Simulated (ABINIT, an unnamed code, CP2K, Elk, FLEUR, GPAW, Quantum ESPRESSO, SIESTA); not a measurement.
Cl (P1, 4 atoms in the cell) computed with different codes at matched settings

Self-consistent single point.

```xyz
4
Lattice="2.2400 -3.1200 0.0000 2.2400 3.1200 0.0000 0.0000 0.0000 8.2600" Properties=species:S:1:pos:R:3 pbc="T T T"
Cl     3.9563     0.0031     7.3626
Cl     2.7792     0.0069     3.3188
Cl     1.6880     0.0119     5.0206
Cl     0.5365    -0.0219     0.8181
```

All programs got the same cell, k-point mesh and kind of occupations (in the unnamed code's words: kpoints.mp_grid.grid = 5 5 2; scf.occupations.method = fermi_dirac; scf.occupations.width = 0.01 eV); potentials, basis and cutoffs are each program's usual ones.

| code | model | pressure (GPa) | largest force (eV/Å) | gap on the mesh (eV) | k-points | cutoff |
|---|---|---|---|---|---|---|
| Quantum ESPRESSO | PBE, GBRV 1.5 ultrasoft (PBE) pseudopotentials | 0.65 | 0.065 | 2.438 | 26 | 40 Ry |
| unnamed code | PBE, default PAW files | 0.65 | 0.064 | 2.420 | 26 | default |
| CP2K | PBE, GPW, DZVP-MOLOPT-SR-GTH basis, GTH-PBE potentials (GTH_POTENTIALS) | 0.60 | 0.144 | 2.315 | 26 | grid 400 Ry |
| SIESTA | GGA PBE, numerical atomic orbitals TZP, PseudoDojo PBE standard norm-conserving potentials (rewritten from UPF to PSML) | -2.23 | 0.794 | 2.462 | 28 | grid 400 Ry |
| ABINIT | PBE, norm-conserving pseudopotentials (PseudoDojo nc-sr-05 PBE standard) | 0.59 | 0.071 | 2.398 | 26 | 29 Ha |
| Elk | PBE, all-electron FP-LAPW, Elk's shipped species files, default APW+lo basis | – | – | 2.406 | 50 | rgkmax 7 |
| GPAW | PBE, GPAW PAW datasets PBE (gpaw-data 1.0.1) | 0.65 | 0.126 | 2.417 | 26 | 600 eV |
| FLEUR | PBE, all-electron FLAPW (FLEUR), scalar-relativistic valence | – | 0.081 | 2.420 | 26 | Kmax 4.5 1/bohr |

Size of the force on each atom (eV/Å): Sizes of forces hide their directions.

| code | Cl1 | Cl2 | Cl3 | Cl4 |
|---|---|---|---|---|
| Quantum ESPRESSO | 0.016 | 0.061 | 0.060 | 0.065 |
| unnamed code | 0.016 | 0.062 | 0.061 | 0.064 |
| CP2K | 0.091 | 0.101 | 0.047 | 0.144 |
| SIESTA | 0.761 | 0.725 | 0.694 | 0.794 |
| ABINIT | 0.016 | 0.066 | 0.071 | 0.054 |
| GPAW | 0.077 | 0.083 | 0.035 | 0.126 |
| FLEUR | 0.030 | 0.060 | 0.045 | 0.081 |

A dash marks a value that a program does not give, or that is left out as unsure.

Gaps are read on the mesh.

The spread over the programs that give each value: pressure within 2.88 GPa; largest force within 0.730 eV/Å; gap on the mesh within 0.147 eV.

The starting cell has typed, rounded lattice constants, without a prior relaxation at this level. Its atoms were displaced at random from the sites of space group no. 64.

Why do the programs differ, and what cannot be compared?

Differences of this kind can come from the potentials, where these differ, and from what each basis and cutoff leave unconverged. The zero of total energies and Fermi levels follows the potentials and each program's conventions, so they are not compared here. CP2K and SIESTA use small atom-centred bases, whose incompleteness enters pressures, forces and empty levels differently from a plane-wave cutoff. Elk and FLEUR treat all electrons, but the usual bases taken here (sphere radii, linearisation, local orbitals, empty states) were not tested for convergence, so the values are no reference for the others. The unnamed code's pressure is given at a fixed set of plane waves, as the other plane-wave codes print theirs. The programs reduce the same mesh by symmetry to different extents, which changes the work and not the result. In the pressure, SIESTA (by 2.88) lies more than 1 GPa from the median of the plane-wave programs. In the force vectors, CP2K (by 0.085) and SIESTA (by 0.752) lie more than 0.08 eV/Å from the median of the plane-wave programs.

The unnamed code is an electronic-structure program.

Keys are those of the unnamed code.
